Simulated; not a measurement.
# Effect of tensor shear ε_xy = +1.71 % on MgTe

Base system: MgTe in the zinc blende structure (space group F-43m, No. 216; a = 6.439 Å). Axes: x, y, z lie along the cube axes.

The change: tensor shear ε_xy = +1.71 % (engineering shear γ = 0.0342); the atoms relax in the strained cell.

Level of theory: PBEsol (PAW, no spin-orbit coupling). k-mesh 9×9×9 (Γ-centred); smearing 0.05 eV (Fermi–Dirac).

```csv
quantity,base,changed,shift
volume per atom,33.38 Å³,33.37 Å³,-0.01 Å³
space group,F-43m (No. 216),Imm2 (No. 44),–
shortest interatomic distance,2.788 Å,2.782 Å,-0.006 Å
energy relative to the base (free energy F),0 meV/atom,+2.0 meV/atom,+2.0 meV/atom
"pressure (mean of the normal stresses, compression positive)",-0.01 GPa,-0.02 GPa,-0.01 GPa
band gap,2.35 eV,2.22 eV,-0.122 eV
gap character,direct at Γ,direct at Γ,–
"valence-band top at Γ (three highest levels, from the VBM)","0.00, 0.00, 0.00 eV","0.00, -0.11, -0.21 eV",–
largest internal atomic displacement,–,0.021 Å,–
"stress (xx, yy, zz, yz, xz, xy; compression positive)",–,"(-0.01, -0.01, -0.03, 0.00, 0.00, -0.56) GPa",–
```

With Te present, leaving out spin-orbit coupling can change the band edges. No phonon test of stability was made. k-point labels follow each cell's own Brillouin zone.
